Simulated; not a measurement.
# 2 layers of CdI2, started at parallel, shifted by (1/3,2/3) (CdI2 octahedral (1T); facing atoms over hollows or bridges)

Methods: PBE+D3(BJ) (plane waves to 420 eV, PAW); PBE+D3(BJ) with spin-orbit coupling (plane waves to 420 eV, PAW); HSE06 (plane waves to 420 eV, PAW). Geometries and values that name no level are of the first. Values not marked SOC have no spin–orbit coupling; PBE gaps are too small against experiment. Its k-point mesh 9×9×1, Fermi–Dirac width 0.01 eV. HSE06 ran on meshes of its own (6×6×1); its edges and gaps are taken over the mesh and over extra points off it, mostly where PBE has its edges. A dipole correction is on.

The gap between facing atomic planes is 3.43 Å. The step of the vacuum level across the stack (top less bottom) is 0.00 eV, the interaction energy of the frozen layers is -13.3 meV/Å² and the interaction energy without the D3 term at this geometry is +2.1 meV/Å². The PBE gap over the mesh and listed points off it is 2.24 eV, indirect (lowest direct gap 2.42 eV) and the valence and conduction edges under the vacuum level of the lower face is 6.27 and 4.03 eV. The HSE06 gap at the same geometry is 3.18 eV and the PBE+SOC gap at the same geometry is 1.92 eV.

```
CELL_PARAMETERS angstrom
      4.24647     0.00000     0.00000
     -2.12323     3.67755     0.00000
      0.00000     0.00000    27.98000
ATOMIC_POSITIONS crystal
  I  0.66667 0.33333 0.31488
  Cd 0.00000 0.00000 0.37701
  I  0.33333 0.66667 0.43880
  I  0.00000 0.00000 0.56120
  Cd 0.33333 0.66667 0.62299
  I  0.66667 0.33333 0.68512
```
